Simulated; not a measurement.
Start of a relaxation of (GaAs)15/(InP)3 zinc blende (001) superlattice on InP:

```xyz
36
Lattice="4.2147 0.0000 0.0000 0.0000 4.2147 0.0000 0.0000 0.0000 50.9262" Properties=species:S:1:pos:R:3 pbc="T T T"
Ga     0.0000     0.0000     0.0000
As     2.1074     0.0000     1.3998
Ga     2.1074     2.1074     2.7995
As     0.0000     2.1074     4.1993
Ga     0.0000     0.0000     5.5990
As     2.1074     0.0000     6.9988
Ga     2.1074     2.1074     8.3985
As     0.0000     2.1074     9.7983
Ga     0.0000     0.0000    11.1980
As     2.1074     0.0000    12.5978
Ga     2.1074     2.1074    13.9975
As     0.0000     2.1074    15.3973
Ga     0.0000     0.0000    16.7970
As     2.1074     0.0000    18.1968
Ga     2.1074     2.1074    19.5965
As     0.0000     2.1074    20.9963
Ga     0.0000     0.0000    22.3960
As     2.1074     0.0000    23.7958
Ga     2.1074     2.1074    25.1955
As     0.0000     2.1074    26.5953
Ga     0.0000     0.0000    27.9950
As     2.1074     0.0000    29.3948
Ga     2.1074     2.1074    30.7945
As     0.0000     2.1074    32.1943
Ga     0.0000     0.0000    33.5940
As     2.1074     0.0000    34.9938
Ga     2.1074     2.1074    36.3935
As     0.0000     2.1074    37.7933
Ga     0.0000     0.0000    39.1930
As     2.1074     0.0000    40.5928
In     2.1074     2.1074    42.0371
P      0.0000     2.1074    43.5261
In     0.0000     0.0000    45.0150
P      2.1074     0.0000    46.5039
In     2.1074     2.1074    47.9929
P      0.0000     2.1074    49.4818
```

Calculation: PBE (plane waves to 420 eV, PAW). No spin–orbit coupling. Its k-point mesh 7×7×1, Fermi–Dirac width 0.01 eV.

Held fixed: cell quantities a, b, angles; free forces relaxed under 0.02 eV/Å.

Question: What does it relax into, and how much energy is released?

Answer: The energy falls by 0.164 eV, and the end has space group Pmm2, which the start had and the run cannot lower.

```xyz
36
Lattice="4.2147 0.0000 0.0000 0.0000 4.2147 0.0000 0.0000 0.0000 50.6303" Properties=species:S:1:pos:R:3 pbc="T T T"
Ga     0.0000     0.0000     0.0052
As     2.1074     0.0000     1.3921
Ga     2.1074     2.1074     2.7788
As     0.0000     2.1074     4.1694
Ga     0.0000     0.0000     5.5593
As     2.1074     0.0000     6.9490
Ga     2.1074     2.1074     8.3392
As     0.0000     2.1074     9.7289
Ga     0.0000     0.0000    11.1190
As     2.1074     0.0000    12.5088
Ga     2.1074     2.1074    13.8988
As     0.0000     2.1074    15.2885
Ga     0.0000     0.0000    16.6784
As     2.1074     0.0000    18.0680
Ga     2.1074     2.1074    19.4578
As     0.0000     2.1074    20.8473
Ga     0.0000     0.0000    22.2371
As     2.1074     0.0000    23.6264
Ga     2.1074     2.1074    25.0161
As     0.0000     2.1074    26.4054
Ga     0.0000     0.0000    27.7951
As     2.1074     0.0000    29.1843
Ga     2.1074     2.1074    30.5739
As     0.0000     2.1074    31.9632
Ga     0.0000     0.0000    33.3529
As     2.1074     0.0000    34.7421
Ga     2.1074     2.1074    36.1324
As     0.0000     2.1074    37.5217
Ga     0.0000     0.0000    38.9144
As     2.1074     0.0000    40.2903
In     2.1074     2.1074    41.9007
P      0.0000     2.1074    43.3911
In     0.0000     0.0000    44.8831
P      2.1074     0.0000    46.3728
In     2.1074     2.1074    47.8620
P      0.0000     2.1074    49.3617
```
